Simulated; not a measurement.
The starting structures come from a database of crystals and need not be the phases stable at ambient conditions.

 Where the default PAW files enter, the runs use the earlier of the program's two default sets.

Here is the system:

```xyz
6
Lattice="4.2218 0.0000 0.0000 0.0000 7.4048 0.0000 1.5721 0.0000 3.9309" Properties=species:S:1:pos:R:3 pbc="T T T"
Ag     5.1495     5.5536     3.5220
Ag     0.6444     1.8512     0.4089
Ag     2.8970     0.0000     1.9654
Ag     2.8970     3.7024     1.9654
S      1.5981     5.5536     1.1194
S      4.1958     1.8512     2.8115
```

Space group of this cell: P2_1/m. The cell is taken as given; by PBEsol its mean pressure is -3.1 GPa.

All values below come from PBEsol (plane waves, PAW).

The current runs along the normal of the first two printed vectors; no spin-orbit coupling. Scaled by the factor s: both lengths across the current (ions clamped). Meshes 8×4×8 and 8×4 across the current in all rows.

```
s     mean pressure (GPa)  slowest mid-gap decay constant κ (1/Å)
----  -------------------  --------------------------------------
0.98                 -0.3                                   0.110
1.00                 -3.1                                   0.124
1.02                 -5.2                                       ?
```

Q: Take the slope of the slowest mid-gap decay constant κ against ln s from the two given rows, extrapolate to s = 1.02, and say what the run there gives.

A: Slope = (0.110 − 0.124) / ln 0.98 = 0.693 1/Å. The line gives 0.124 + (0.693) × ln 1.02 = 0.138 1/Å. The run gives 0.144 1/Å, 0.006 1/Å over the line, 46 % of the predicted step.
